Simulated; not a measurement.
Band offsets of AgI less CdSe at a (110) junction, both in the zinc blende type (CdSe and AgI held in this type, which need not be the stable form) on the lattice of CdSe, plain interfaces, from a 7/7 superlattice relaxed at PBE. Every level ran on that geometry; hybrids on coarser meshes.

Methods: PBE (plane waves to 420 eV, PAW); HSE06 (plane waves to 420 eV, PAW); HSE06 with spin-orbit coupling (plane waves to 420 eV, PAW). Geometries and values that name no level are of the first. Values not marked SOC have no spin–orbit coupling; PBE gaps are too small against experiment. Its k-point mesh 6×4×1, Fermi–Dirac width 0.01 eV. HSE06 ran on meshes of its own (5×3×5, 5×3×4, 4×3×1, 4×3×4); its edges and gaps are taken over the mesh and over extra points off it, mostly where PBE has its edges.

```csv
level,valence offset (eV),conduction offset (eV),alignment
PBE,+0.39,+1.15,type II
"HSE06 edges, PBE line-up",(withheld),(withheld),(withheld)
HSE06,(withheld),(withheld),–
HSE06+SOC,(withheld),(withheld),(withheld)
```

Problem. Fill in the missing entries.

Solution. 
- HSE06 edges, PBE line-up, valence offset (eV): +0.24
- HSE06 edges, PBE line-up, conduction offset (eV): +1.21
- HSE06 edges, PBE line-up, alignment: type II
- HSE06, valence offset (eV): +0.31
- HSE06, conduction offset (eV): +1.28
- HSE06+SOC, valence offset (eV): +0.42
- HSE06+SOC, conduction offset (eV): +1.27
- HSE06+SOC, alignment: type II

Against the last row, PBE's valence offset differs by -0.03 eV and its conduction offset by -0.12 eV (PBE less that row).
